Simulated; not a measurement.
Start from AlSb in the zinc blende structure (space group F-43m, No. 216; a = 6.226 Å).

(Cell as relaxed with PBE.)

Levels (PAW): PBE (420 eV, no spin-orbit coupling); PBEsol (420 eV, no spin-orbit coupling).

Each level relaxes its own structure.

```
base                      PBE    PBEsol
-------------------  --------  --------
volume per atom      30.16 Å³  29.18 Å³
lattice parameter a   6.226 Å   6.157 Å
band gap              1.24 eV   1.14 eV
```

The change: a hydrostatic pressure of 1.5 GPa.

```csv
quantity,PBE,PBEsol
shift of the gap caused by the change,0.00 eV,-0.04 eV
band gap,1.23 eV,1.10 eV
volume per atom,29.31 Å³,28.43 Å³
```

PBE's shift of the gap caused by the change lies 0.04 eV above PBEsol's; PBE's band gap lies 0.138 eV above PBEsol's; PBE's volume per atom lies 0.886 Å³ above PBEsol's (3.1 %). Neither level is exact; PBEsol is the comparison here, not a measurement.

Spin-orbit coupling, missing from the scalar runs, can matter with Sb. Load acts through the strain it causes; cell and atoms are relaxed under it. Whether these cells are dynamically stable was not tested.
